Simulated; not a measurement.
The parent structure is ZnSiP2 in the chalcopyrite structure (space group I-42d, No. 122).

```xyz
8
Lattice="-2.6532 2.6532 5.1899 2.6532 -2.6532 5.1899 2.6532 2.6532 -5.1899" Properties=species:S:1:pos:R:3 pbc="T T T"
Zn     0.0000     0.0000     0.0000
Zn     0.0000     2.6532     2.5949
Si     0.0000     0.0000     5.1899
Si     2.6532     0.0000     2.5949
P      1.2580     1.3266     6.4874
P      1.3266    -1.2580     3.8924
P      1.3952     1.3266     1.2975
P      1.3266     3.9112    -1.2975
```

Cartesian axes are those of the cell as printed.

The values are results of LDA (plane waves to 420 eV, PAW, scalar-relativistic without spin-orbit coupling), not measurements.

Modification: uniaxial strain ε_zz = −2.25 %, all other strain components held at zero, atoms relaxed at fixed cell.

**Question.** Predict the stress tensor and what it implies for the stiffness.

**Answer.** Stress of the strained cell less that of the base (GPa, compression positive):
```
   1.77    0.00    0.00
   0.00    1.77    0.00
   0.00    0.00    3.46
```

Then −Δσ_ii/ε with ε = -0.0225 gives secant stiffness values (nonlinear terms included at this strain): C33 ≈ 154 GPa, C13 ≈ 79 GPa and C23 ≈ 79 GPa.

As a check, the harmonic strain energy −½ V₀ Δσ:ε is 4.4 meV/atom; the computed energy rise is 4.4 meV/atom.

Stability against distortions was not tested.

The program is a first-principles code.
